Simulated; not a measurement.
Base system: NbP (space group I4_1md, No. 109; a = 3.3471 Å, c = 11.4268 Å).

The values are results of an electronic-structure code, PBE, PAW, cutoff 420 eV, no spin-orbit coupling, not measurements.

Before the change:

```
Item                  Result
-------------------  -------
Lattice parameter a  3.347 Å
c/a ratio              3.414
Band gap                zero
```

Modification: cell and atoms relaxed at a pressure of 100 GPa.

Question: What happens to the lattice parameter a?

Answer: The lattice parameter a decreases by 0.244 Å (3.347 Å → 3.103 Å).

Question: What does the calculation give for the c/a ratio after the change?

Answer: The c/a ratio shrinks by 0.229 to 3.185.

Question: What happens to the band gap?

Answer: The band gap is still zero.

Load acts through the strain it causes; cell and atoms are relaxed under it. Stability against distortions was not tested. Competing high-pressure phases were not computed. All final runs are without spin polarisation. NbP is a known semimetal, so the zero gap before the change is a property of the material.
